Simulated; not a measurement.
A structure of Pb(Se,Te) alloy cell Pb4SeTe3 (rock salt start) off equilibrium:

```xyz
16
Lattice="-0.0002 6.4854 6.4838 6.4854 -0.0002 6.4838 6.4852 6.4852 0.0000" Properties=species:S:1:pos:R:3 pbc="T T T"
Pb     0.0941     0.0941     0.0000
Pb     3.1485     3.1485     0.0000
Pb     3.2427    -0.0001     3.1454
Pb     6.4853     3.2425     3.3384
Pb    -0.0001     3.2427     3.1454
Pb     3.2425     6.4853     3.3384
Pb     3.3366     3.3366     6.4838
Pb     6.3911     6.3911     6.4838
Te     3.2426     3.2426     3.2419
Te     6.4852     6.4852     3.2419
Se     6.4853     3.2425     6.4838
Te     9.7279     6.4850     6.4838
Se     3.2425     6.4853     6.4838
Te     6.4850     9.7279     6.4838
Te     6.4852     6.4852     9.7257
Te     9.7277     9.7277     9.7257
```

Calculation: PBE (plane waves to 420 eV, PAW). Spin–orbit coupling is left out. Its k-point mesh 4×4×4, Fermi–Dirac width 0.01 eV.

Question: What forces act on the atoms (eV/Å, in the order given), and what is the pressure?

Answer: 
```
atom      Fx      Fy      Fz
----  ------  ------  ------
Pb1   -0.129  -0.129   0.000
Pb2    0.129   0.129   0.000
Pb3    0.000   0.000   0.119
Pb4    0.000   0.000  -0.119
Pb5    0.000   0.000   0.119
Pb6    0.000   0.000  -0.119
Pb7   -0.129  -0.129   0.000
Pb8    0.129   0.129   0.000
Te9    0.000   0.000   0.000
Te10   0.000   0.000   0.000
Se11   0.000   0.000   0.000
Te12   0.000   0.000   0.000
Se13   0.000   0.000   0.000
Te14   0.000   0.000   0.000
Te15   0.000   0.000   0.000
Te16   0.000   0.000   0.000
```

Pressure: -0.02 GPa.
